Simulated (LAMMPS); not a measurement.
Symmetric tilt boundaries about [001] in CdTe (zinc blende) at 0 K, each the lowest of many starting structures.

Model: classical force field (static), pair style sw, file CdTeZnSeHgS0.sw (LAMMPS).

```json
[
 {"rotation (°)": "22.6", "energy": "0.539 J/m²", "Σ": "13", "excess volume": "0.19 Å", "plane": "(510)"},
 {"rotation (°)": "28.1", "energy": "0.542 J/m²", "Σ": "17", "excess volume": "0.21 Å", "plane": "(410)"},
 {"rotation (°)": "31.9", "energy": "0.549 J/m²", "Σ": "53", "excess volume": "0.23 Å", "plane": "(720)"},
 {"rotation (°)": "36.9", "energy": "0.504 J/m²", "Σ": "5", "excess volume": "0.26 Å", "plane": "(310)"},
 {"rotation (°)": "41.1", "energy": "0.559 J/m²", "Σ": "73", "excess volume": "0.26 Å", "plane": "(830)"},
 {"rotation (°)": "53.1", "energy": "0.521 J/m²", "Σ": "5", "excess volume": "0.26 Å", "plane": "(210)"},
 {"rotation (°)": "67.4", "energy": "0.652 J/m²", "Σ": "13", "excess volume": "0.22 Å", "plane": "(320)"},
 {"rotation (°)": "73.7", "energy": "0.672 J/m²", "Σ": "25", "excess volume": "0.46 Å", "plane": "(430)"},
 {"rotation (°)": "77.3", "energy": "0.666 J/m²", "Σ": "41", "excess volume": "0.41 Å", "plane": "(540)"}
]
```

Caution: in zinc blende a boundary also has a polarity, which the axes of the two grains fix.
